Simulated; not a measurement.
The reference is Cu3N (space group Pm-3m, No. 221).

```yaml
crystal:
  lattice:
    - [3.72085, 0.00000, 0.00000]
    - [0.00000, 3.72085, 0.00000]
    - [0.00000, 0.00000, 3.72085]
  atoms:
    - { symbol: Cu, position: [0.50000, 0.00000, 0.00000] }
    - { symbol: Cu, position: [0.00000, 0.50000, 0.00000] }
    - { symbol: Cu, position: [0.00000, 0.00000, 0.50000] }
    - { symbol: N, position: [0.00000, 0.00000, 0.00000] }
```

Cartesian axes are those of the cell as printed.

Calculations: plane-wave PAW DFT at the LDA level (unnamed code 420 eV), without spin-orbit coupling.

Strains are applied to the cell and any free atomic positions relax.

One change was made to it. Results:

```tsv
quantity	base	after
energy relative to the base (free energy F)	0 meV/atom	+7.9 meV/atom
shortest interatomic distance	1.860 Å	1.816 Å
pressure (mean of the normal stresses, compression positive)	0.0 GPa	4.0 GPa
```

Question: Which of these changes matches the shifts?
(A) uniaxial strain ε_zz = −2.40 %
(B) uniaxial strain ε_zz = −1.80 %
(C) uniaxial strain ε_zz = −0.60 %
(D) uniaxial strain ε_zz = −3.00 %
(E) uniaxial strain ε_zz = −1.20 %

Answer: A, uniaxial strain ε_zz = −2.40 %. For comparison, the energy relative to the base in the other runs: uniaxial strain ε_zz = −1.80 % gives +4.4 meV/atom; uniaxial strain ε_zz = −1.20 % gives +1.9 meV/atom; uniaxial strain ε_zz = −3.00 % gives +13 meV/atom; uniaxial strain ε_zz = −0.60 % gives +0.5 meV/atom.

Whether these cells are dynamically stable was not tested. The final runs are not spin-polarised.
